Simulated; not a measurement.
**Quick settings and what they miss: a (101) slab of CsBr (cut from a parent of space group no. 221; 6 atoms in the cell)**

Self-consistent single point.

```
CELL_PARAMETERS angstrom
      4.42900     0.00000     0.00000
      0.00000     6.26356     0.00000
      0.00000     0.00000    20.11740
ATOMIC_POSITIONS crystal
  Cs 0.00000 0.75000 0.34796
  Cs 0.00000 0.25000 0.50000
  Cs 0.00000 0.75000 0.65204
  Br 0.50000 0.25000 0.34796
  Br 0.50000 0.75000 0.50000
  Br 0.50000 0.25000 0.65204
```

Level of theory: PBE, PAW files (plane waves).

Base settings: basis.ecutwfc = 420 eV; kpoints.mp_grid.grid = 6 5 1; hamiltonian.xc = pbe; hamiltonian.pseudopotentials = {kind: paw} (the program's default PAW files); scf.occupations.method = fermi_dirac; scf.occupations.width = 0.136 eV; efield.axis = 3; efield.dipole_correction = true.

Tight run (finer mesh or higher cutoff; not a proven limit): basis.ecutwfc: 420 eV → 590 eV; kpoints.mp_grid.grid: 6 5 1 → 9 7 1; scf.convergence.dr2_threshold: default (1e-07 eV) → 1e-09 eV. It gave gap on the k-point mesh 3.67 eV; largest force (vector length) 0.050 eV/Å.

Quick runs, as changes from the base:
- A: the base itself
- B: basis.ecutwfc: 420 eV → 250 eV; kpoints.mp_grid.grid: 6 5 1 → 3 3 1; scf.occupations.method: fermi_dirac → cold; scf.occupations.width: 0.136 eV → 0.5 eV; scf.convergence.dr2_threshold: default (1e-07 eV) → 0.001 eV
- C: basis.ecutwfc: 420 eV → 335 eV; kpoints.mp_grid.grid: 6 5 1 → 6 6 1; hamiltonian.xc: pbe → lda [LDA (PW92)]
- D: basis.ecutwfc: 420 eV → 210 eV; kpoints.mp_grid.grid: 6 5 1 → 2 2 1; scf.convergence.dr2_threshold: default (1e-07 eV) → 0.0001 eV
- E: basis.ecutwfc: 420 eV → 250 eV; kpoints.mp_grid.grid: 6 5 1 → 6 6 1; scf.occupations.width: 0.136 eV → 0.2 eV; scf.convergence.dr2_threshold: default (1e-07 eV) → 0.0001 eV
- F: kpoints.mp_grid.grid: 6 5 1 → 2 2 1; hamiltonian.xc: pbe → b3lyp [B3LYP]

Dashes: energy of C, F, another energy zero; count of F, another kind of functional, whose work the count does not hold.

Gaps are read on each run's own mesh, which may miss the band edges.

† marks runs with another functional, U, potentials or spin treatment: their distance from the tight run is not a convergence error alone.

The count of work is k-points × plane waves × bands × iterations; it is no time. 

The starting cell comes from a database of computed structures (which also holds hypothetical and non-ambient phases and stackings), without a prior relaxation at this level. The slab is cut from that crystal, and its faces are unrelaxed. Its lattice was rescaled in the plane by a random factor within 2.5 % of one. Spin polarisation is off, though cut faces can carry moments; a gap of a slab can lie between surface states.

| run | energy less tight (meV/atom) | largest miss in a force vector (eV/Å) | gap on the mesh less tight (eV) | count of work / tight |
|---|---|---|---|---|
| A | 0.2 | 0.000 | 0.000 | 0.32 |
| B | 106.6 | 0.005 | 0.012 | 0.030 |
| C† | – | 0.210 | -0.186 | 0.30 |
| D | 387.8 | 0.019 | 0.026 | 0.028 |
| E | 106.2 | 0.004 | 0.014 | 0.16 |
| F† | – | 0.042 | 1.332 | – |

Among the runs at the tight run's level, the energy misses run from 0.2 to 387.8 meV/atom.

Left out of this page: 1 run of the series outside the window shown, repeating another row's setting, or not comparable; 1 run of the series with a known weakness of the program.

Keys are those of the program.
